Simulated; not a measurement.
Start of a relaxation of a bare wurtzite ZnO nanowire along [0001], 12 atoms a period:

```xyz
12
Lattice="14.5000 0.0000 0.0000 0.0000 15.0000 0.0000 0.0000 0.0000 5.3100" Properties=species:S:1:pos:R:3 pbc="T T T"
Zn     5.6050     6.5503     0.0000
O      5.6050     6.5503     1.9966
Zn     5.6050     8.4497     2.6550
O      5.6050     8.4497     4.6516
Zn     7.2500     5.6005     2.6550
O      7.2500     5.6005     4.6516
Zn     7.2500     9.3995     0.0000
O      7.2500     9.3995     1.9966
Zn     8.8950     6.5503     0.0000
O      8.8950     6.5503     1.9966
Zn     8.8950     8.4497     2.6550
O      8.8950     8.4497     4.6516
```

These are PBE (plane waves to 420 eV, PAW) values and carry that method's errors. Mesh 1×1×6. No spin polarisation, so a magnetic state wasn't tested. It repeats along c; a and b span vacuum. An idealised model, cut from the bulk lattice. Fermi–Dirac width 0.02 eV. Atoms and the period are free.

Task: What does it relax into, and how much energy is released?

Result: The free energy falls by 1.577 eV a period.

```xyz
12
Lattice="14.5000 0.0000 0.0000 0.0000 15.0000 0.0000 0.0000 0.0000 5.3754" Properties=species:S:1:pos:R:3 pbc="T T T"
Zn     5.8326     6.6817     0.0726
O      5.6147     6.5559     1.9485
Zn     5.8326     8.3183     2.7603
O      5.6147     8.4441     4.6362
Zn     7.2500     5.8634     2.7603
O      7.2500     5.6118     4.6362
Zn     7.2500     9.1366     0.0726
O      7.2500     9.3882     1.9485
Zn     8.6674     6.6817     0.0726
O      8.8853     6.5559     1.9485
Zn     8.6674     8.3183     2.7603
O      8.8853     8.4441     4.6362
```
